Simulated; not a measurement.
Sn under a change: uniaxial stress, 8 GPa tension along x

Take Sn (space group I4_1/amd, No. 141; a = 5.888 Å, c = 3.187 Å; relaxed with 0.1 eV smearing) as the base. Axes: x, y, z lie along a, b, c of the conventional cell.

The change: uniaxial stress, 8 GPa tension along x, with the cell and atoms free to relax against it.

Calculations: Kohn–Sham DFT with the r2SCAN functional, run with PAW and 500 eV plane waves, scalar-relativistic without spin-orbit coupling, earlier PAW set. Settings: 21×21×21 k-points, 0.1 eV Fermi–Dirac smearing.

| quantity | base | changed | shift |
|---|---|---|---|
| volume per atom | 27.63 Å³ | 29.90 Å³ | +2.27 Å³ |
| energy relative to the base (free energy F) | 0 meV/atom | +86 meV/atom | +86 meV/atom |
| band gap | zero | zero | – |
| strain response (xx, yy, zz) | – | (+12.90, −5.17, +1.08) % | – |

Under this load the β-Sn structure relaxes into a simple hexagonal one (P6/mmm, within 0.01 Å), with its hexagonal axis along x. The shifts therefore include a change of structure and are not the elastic response of β-Sn alone. Stability under load was not tested beyond the relaxation.
